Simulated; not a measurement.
Start of a relaxation of rock-salt TiN (1 1 0) on polar orthorhombic HfO2 (1 1 0), 1 La on Ti sites at each interface (film strained to the substrate, started from cuts of the bulks and a machine-learned relaxation; slabs Hf12O26 and N18Ti16La2, which can lie off the formulas), prepared with a machine-learned potential:

```
CELL_PARAMETERS angstrom
      7.32944     0.00000     0.01041
      0.00000     5.10122     0.06058
      0.03294     0.27489    23.74543
ATOMIC_POSITIONS crystal
  Hf 0.89139 0.33937 0.09783
  Hf 0.58823 0.82462 0.18060
  Hf 0.07406 0.83228 0.17154
  Hf 0.36640 0.36177 0.09950
  O  0.44030 0.18137 0.16819
  O  0.87357 0.58541 0.02719
  O  0.51016 0.69964 0.10132
  O  0.62713 0.21877 0.06734
  O  0.82849 0.58645 0.16133
  O  0.82037 0.08004 0.17092
  O  0.11150 0.09316 0.09997
  O  0.13329 0.57291 0.10817
  Hf 0.35958 0.31970 0.24933
  Hf 0.06153 0.81071 0.33276
  Hf 0.55223 0.80391 0.32616
  Hf 0.85199 0.32082 0.24432
  O  0.91581 0.16331 0.32037
  O  0.32366 0.67757 0.19938
  O  0.99441 0.67538 0.25448
  O  0.11662 0.18119 0.22117
  O  0.31175 0.56447 0.31583
  O  0.30237 0.06087 0.32457
  O  0.59511 0.06723 0.25865
  O  0.61493 0.56410 0.25153
  Hf 0.84169 0.31498 0.40743
  Hf 0.55053 0.86675 0.46717
  Hf 0.02317 0.81162 0.48072
  Hf 0.31900 0.30658 0.39649
  O  0.39278 0.17845 0.47170
  O  0.79976 0.65466 0.35181
  O  0.48047 0.63729 0.40462
  O  0.59896 0.11314 0.38495
  O  0.80166 0.58148 0.47151
  O  0.79796 0.06686 0.47777
  O  0.07597 0.05605 0.41278
  O  0.09384 0.55628 0.40666
  O  0.30620 0.70960 0.50525
  O  0.03699 0.91872 0.56502
  N  0.47421 0.07495 0.63930
  N  0.78990 0.70722 0.64385
  N  0.11580 0.35156 0.64138
  N  0.12875 0.86883 0.69699
  N  0.46658 0.53531 0.70009
  N  0.79906 0.20019 0.70164
  N  0.13158 0.36479 0.76476
  N  0.46196 0.03068 0.76534
  N  0.79583 0.69920 0.76593
  N  0.79526 0.19111 0.82870
  N  0.13185 0.85630 0.82768
  N  0.46438 0.52630 0.82889
  N  0.79682 0.68281 0.89532
  N  0.12802 0.35367 0.89210
  N  0.46018 0.02075 0.89448
  N  0.44980 0.48800 0.95586
  N  0.80706 0.19047 0.95024
  N  0.13220 0.84756 0.95046
  Ti 0.29484 0.20164 0.69755
  Ti 0.62529 0.87270 0.70105
  Ti 0.97043 0.53564 0.70006
  La 0.30661 0.70109 0.59970
  Ti 0.64268 0.37605 0.64759
  Ti 0.96267 0.02456 0.63708
  Ti 0.96267 0.52617 0.82770
  Ti 0.29665 0.19224 0.82620
  Ti 0.62973 0.85856 0.83080
  Ti 0.96524 0.02862 0.76531
  Ti 0.29685 0.69828 0.76311
  Ti 0.63046 0.36478 0.76783
  La 0.62181 0.85759 0.00599
  Ti 0.95830 0.52399 0.95327
  Ti 0.28507 0.17747 0.94640
  Ti 0.62882 0.35294 0.89758
  Ti 0.95611 0.01635 0.89308
  Ti 0.30247 0.68379 0.89423
```

Method: PBE (plane waves to 420 eV, PAW). Spin–orbit coupling is left out; the runs are not spin-polarised. Its k-point mesh 4×5×1, Fermi–Dirac width 0.05 eV.

Held fixed: cell quantities a, b, gamma; free forces relaxed under 0.04 eV/Å.

Problem. What does it relax into, and how much energy is released?

Solution. The energy falls by 0.692 eV, and the end has space group P1.

```
CELL_PARAMETERS angstrom
      7.32944     0.00003     0.00198
      0.00007     5.10154    -0.01932
      0.00563    -0.09686    23.73382
ATOMIC_POSITIONS crystal
  Hf 0.89994 0.36045 0.09660
  Hf 0.59345 0.86158 0.17700
  Hf 0.08315 0.86387 0.16971
  Hf 0.37569 0.36304 0.09373
  O  0.44561 0.22215 0.16634
  O  0.87303 0.58605 0.02646
  O  0.51131 0.71046 0.09974
  O  0.63409 0.21011 0.06823
  O  0.83720 0.61916 0.16031
  O  0.82920 0.11311 0.17020
  O  0.12199 0.11109 0.09600
  O  0.14349 0.59110 0.10821
  Hf 0.36616 0.37059 0.24784
  Hf 0.07166 0.87192 0.33199
  Hf 0.56059 0.86496 0.32471
  Hf 0.85754 0.36700 0.24282
  O  0.92567 0.22392 0.31983
  O  0.33146 0.73502 0.20171
  O  0.00289 0.72618 0.25419
  O  0.12350 0.22905 0.22015
  O  0.32218 0.62160 0.31593
  O  0.31127 0.12139 0.32418
  O  0.60325 0.12550 0.25812
  O  0.62448 0.61970 0.25024
  Hf 0.85216 0.38172 0.40643
  Hf 0.56132 0.94491 0.46824
  Hf 0.02543 0.88133 0.48121
  Hf 0.32925 0.37625 0.39726
  O  0.40324 0.26640 0.47316
  O  0.80812 0.71720 0.35142
  O  0.48396 0.71751 0.40424
  O  0.60882 0.18499 0.38550
  O  0.80129 0.65959 0.46939
  O  0.81443 0.14969 0.48138
  O  0.08534 0.13040 0.41319
  O  0.10290 0.63004 0.40784
  O  0.33611 0.79200 0.50816
  O  0.02875 0.85762 0.56665
  N  0.46713 0.00212 0.63989
  N  0.77780 0.63263 0.64320
  N  0.11038 0.28750 0.64315
  N  0.11968 0.80567 0.69794
  N  0.45814 0.47126 0.70130
  N  0.78873 0.13701 0.70393
  N  0.12304 0.30617 0.76364
  N  0.45487 0.97400 0.76572
  N  0.78619 0.64232 0.76719
  N  0.78472 0.14644 0.83119
  N  0.12298 0.80944 0.82769
  N  0.45347 0.47783 0.82992
  N  0.78858 0.64678 0.89611
  N  0.11968 0.31573 0.89082
  N  0.45141 0.97958 0.89440
  N  0.43856 0.44451 0.95938
  N  0.80072 0.16558 0.95078
  N  0.12794 0.81877 0.95095
  Ti 0.28289 0.13912 0.69662
  Ti 0.61641 0.80760 0.70102
  Ti 0.96134 0.46908 0.69881
  La 0.29804 0.63685 0.59610
  Ti 0.62979 0.30687 0.65007
  Ti 0.95170 0.95259 0.64077
  Ti 0.95949 0.47386 0.82889
  Ti 0.28633 0.14592 0.82689
  Ti 0.62203 0.80814 0.83291
  Ti 0.94939 0.97788 0.76518
  Ti 0.28568 0.64395 0.76261
  Ti 0.62219 0.30627 0.76859
  La 0.62337 0.84536 0.00365
  Ti 0.95545 0.50161 0.95231
  Ti 0.27756 0.14169 0.94507
  Ti 0.62360 0.31501 0.89899
  Ti 0.94737 0.98279 0.89465
  Ti 0.29324 0.64305 0.89522
```
